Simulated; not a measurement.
ZnGeP2: response to strain

Take ZnGeP2 in the chalcopyrite structure (space group I-42d, No. 122; a = 5.500 Å, c = 10.845 Å) as the base. Axes: x, y, z lie along a, b, c of the conventional cell.

Strains are applied to the cell and any free atomic positions relax.

Computed with PBE (PAW; 420 eV plane waves; scalar-relativistic without spin-orbit coupling).

Candidates:
(a) uniaxial strain ε_xx = −2.25 %
(b) uniaxial strain ε_xx = −3.00 %
(c) uniaxial strain ε_xx = −1.50 %

Notes on the quantities. energy relative to the base: free energy F.

**Question.** Order them by energy relative to the base, highest first.

**Answer.** (b) uniaxial strain ε_xx = −3.00 % (+7.1 meV/atom), (a) uniaxial strain ε_xx = −2.25 % (+4.0 meV/atom), (c) uniaxial strain ε_xx = −1.50 % (+1.8 meV/atom)

No phonon test of stability was made.
